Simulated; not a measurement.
**The (111)A surface of zinc-blende InP, In-terminated, 2x2 In vacancy (bottom of the slab: 3 H on 4 bottom sites)**

Level of theory: PBE (plane waves to 420 eV, PAW).

Model: 34-atom slab, 12.6 Å thick at the start with caps and adatoms (thin: gaps and levels are the slab's own), 3x3x1 mesh, Fermi-Dirac 0.025 eV, dipole correction, 8 atoms held, the rest relaxed; start symmetry kept, larger cells not searched; no spin, no spin-orbit, no U. It is one candidate, not shown to be the stable structure of the face.

```json
{
  "gap_of_the_slab_on_its_k_mesh": "0.81 eV",
  "highest_filled_level_below_the_top_vacuum_level": "4.46 eV",
  "energy_released_by_relaxation": "3.01 eV",
  "cost": "about 13 core-minutes (a rough figure)"
}
```
